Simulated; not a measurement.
Cell and atoms of amorphous Hf₁₈O₃₆H:

```
CELL_PARAMETERS angstrom
      8.89490    -0.05677     0.04674
     -0.05677     8.63363    -0.09736
      0.04674    -0.09736     9.13922
ATOMIC_POSITIONS crystal
  Hf 0.79241 0.40534 0.07414
  Hf 0.14200 0.48158 0.96678
  Hf 0.80654 0.58821 0.75112
  Hf 0.47465 0.70561 0.96831
  Hf 0.45147 0.01060 0.28201
  Hf 0.18873 0.13254 0.52207
  Hf 0.91053 0.16239 0.77948
  Hf 0.08184 0.49368 0.53474
  Hf 0.45051 0.38191 0.23861
  Hf 0.12956 0.79429 0.76897
  Hf 0.48721 0.38998 0.64983
  Hf 0.12365 0.14642 0.15377
  Hf 0.82402 0.85550 0.04031
  Hf 0.52803 0.09719 0.94830
  Hf 0.82349 0.23156 0.41635
  Hf 0.32335 0.69513 0.37659
  Hf 0.70320 0.63830 0.42631
  Hf 0.57300 0.94863 0.62479
  O  0.25538 0.88947 0.29571
  O  0.30270 0.20536 0.32398
  O  0.02622 0.10141 0.36963
  O  0.34520 0.06720 0.07664
  O  0.98532 0.28025 0.59362
  O  0.42558 0.61680 0.16930
  O  0.05253 0.25405 0.93869
  O  0.91196 0.79468 0.83053
  O  0.65142 0.72455 0.64642
  O  0.23925 0.70596 0.93717
  O  0.26655 0.34234 0.59972
  O  0.79673 0.36905 0.84347
  O  0.59960 0.18943 0.34383
  O  0.96709 0.55908 0.06746
  O  0.02068 0.95917 0.06835
  O  0.45741 0.52190 0.82166
  O  0.90610 0.64355 0.53723
  O  0.51777 0.18207 0.74319
  O  0.26232 0.36082 0.10244
  O  0.70786 0.42603 0.56997
  O  0.10043 0.02095 0.70812
  O  0.46977 0.89216 0.82316
  O  0.54880 0.82546 0.40656
  O  0.22077 0.70749 0.58251
  O  0.75915 0.05034 0.91645
  O  0.57211 0.30234 0.05822
  O  0.58831 0.91006 0.10063
  O  0.68812 0.48305 0.25755
  O  0.82699 0.78716 0.26894
  O  0.76817 0.07199 0.59458
  O  0.17622 0.52721 0.34216
  O  0.47256 0.51624 0.44489
  O  0.38583 0.02068 0.52787
  O  0.05029 0.54759 0.76347
  O  0.70119 0.64878 0.96224
  O  0.89430 0.25168 0.19422
  H  0.92906 0.80651 0.30339
```

Methods: PBE, scalar-relativistic without spin-orbit coupling; r2SCAN, scalar-relativistic without spin-orbit coupling; HSE06, scalar-relativistic without spin-orbit coupling. Neutral PBE cell, which sets geometry, pressure and energy: sampling: a 2×2×2 Γ-centred mesh; Fermi-Dirac width 0.02 eV; collinear spin, started from a total moment of 1 μB. The usual formal charges leave 1 electrons over, so the level spacing at the Fermi energy parts defect or band states and needn't be the band gap. In the spin-polarised cell the level spacing at the Fermi energy can part levels of unlike spin. Exact exchange is cut at the faces of this 9 Å cell, which leaves hybrid gaps a finite-size error.

Preparation: random packing, a CHGNet melt and quench, and a DFT relaxation. O atoms were pushed apart during the dynamics, to hinder bonds among them. The hot cell started wider than the set density and was brought back towards it in steps. It is the lowest in DFT energy of 2 quenches. It is a model cell: composition and starting density were chosen by hand, and all elements were melted together. No dispersion term was used. Cooling ran many orders faster than in experiment, which tends to leave more defects and strain. A cell of this size samples the disorder only roughly. Volume and shape were free in the relaxation.

**Question.** Give the pressure, the energy against reference phases and the spacing of the highest filled and lowest empty levels.

**Answer.** 
```json
{
  "Pressure on a 2×2×2 Γ-centred mesh": "0.00 GPa",
  "Largest force and stress component on that mesh (the relaxation ran on the zone centre alone)": "0.10 eV/Å and 0.1 GPa",
  "Energy relative to monoclinic HfO2 + H2 gas (lowest mix at this level among the phases computed, not always the ambient ones)": "0.204 eV/atom",
  "Level spacing at the Fermi energy on a 2×2×2 Γ-centred mesh (PBE)": "0.85 eV",
  "Level spacing at the Fermi energy at the zone centre (PBE)": "0.91 eV",
  "Level spacing at the Fermi energy at the zone centre (r2SCAN)": "1.31 eV",
  "Level spacing at the Fermi energy at the zone centre (HSE06)": "1.85 eV",
  "Distance between the nearest levels spread over more than a fifth of the atoms or a third of the atoms of their main element (six at least) (PBE, zone centre)": "0.91 eV",
  "net_moment": "1.00 μB"
}
```

**Question.** At PBE and the zone centre, how localised are the states just below and above the Fermi level (participation number: the atoms over which a state spreads)?

**Answer.** The highest filled state is spread over 6.7 atoms' worth, largest on Hf15, with weights by element (charge in smoothed Voronoi cells) Hf 0.58, O 0.42, H 0.00. The lowest empty state is spread over 14.7 atoms' worth, largest on Hf15, with weights by element (charge in smoothed Voronoi cells) Hf 0.54, O 0.45, H 0.01.

Neighbours within Hf-Hf 3.34 Å, Hf-O 2.60 Å, Hf-H 2.27 Å, O-O 1.58 Å, O-H 1.16 Å, H-H 0.90 Å count as bonded. Two cations that share two anions don't count as bonded, nor two that share one unless they lie closer than Hf-Hf 3.25 Å.

Added carriers, by PBE, scalar-relativistic without spin-orbit coupling on the zone centre alone. Charged cells keep the cell fixed and stand in a uniform background, with no image correction, at a width of 0.01 eV; where the count is odd the moment is locked at 1 μB, unless the neutral cell bore moments. Each starts from the undistorted neutral geometry alone. PBE's self-interaction favours spread-out carriers, so it can miss traps that a hybrid finds.

**Question.** What happens at PBE when the cell takes an extra electron and the atoms relax?

**Answer.** Relaxation lowers the charged cell by 0.35 eV. The largest moves are O35 0.19 Å, Hf8 0.14 Å, Hf17 0.13 Å, O46 0.12 Å. No bond crosses its cut-off with a change of over 0.15 Å (metal-metal contacts aside). Made neutral again at that geometry, the cell lies +0.51 eV from the neutral start.

**Question.** What happens at PBE when the cell takes a hole and the atoms relax?

**Answer.** Relaxation lowers the charged cell by 0.89 eV. The largest moves are O25 0.33 Å, O38 0.30 Å, O54 0.27 Å, Hf8 0.23 Å. Bonds broken: Hf3-O38. Bonds formed: Hf1-O25. Made neutral again at that geometry, the cell lies +0.43 eV from the neutral start.

A PBE run started with 1 μB on atoms that lack a bond or may hold spare charge kept moments, at no lower energy.
